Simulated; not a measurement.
# KCl, response to strain

The parent structure is KCl in the rock salt structure (space group Fm-3m, No. 225; a = 6.3812 Å).

Strains are applied to the cell and any free atomic positions relax.

All numbers come from an electronic-structure code, PBE, PAW, cutoff 420 eV, scalar-relativistic without spin-orbit coupling.

Notes on the quantities. energy relative to the base: free energy F.

```json
[
 {"isotropic strain (%)": "-5.54", "energy relative to the base (meV/atom)": "56.8"},
 {"isotropic strain (%)": "-5.5", "energy relative to the base (meV/atom)": "55.9"},
 {"isotropic strain (%)": "-4.84", "energy relative to the base (meV/atom)": "?"},
 {"isotropic strain (%)": "-2.25", "energy relative to the base (meV/atom)": "8.2"},
 {"isotropic strain (%)": "0", "energy relative to the base (meV/atom)": "0.0"},
 {"isotropic strain (%)": "4.2", "energy relative to the base (meV/atom)": "22.3"}
]
```

Task: Fit ΔE = Aε² + Bε³ (ε in %) to the rows shown and predict the withheld row.

Result: Least squares on the printed values gives A = 1.52 and B = -0.060 meV/atom (largest residual 0.2 meV/atom); this predicts 42.4 meV/atom, and the run gives 42.2 meV/atom, 0.2 lower.

No phonon test of stability was made.
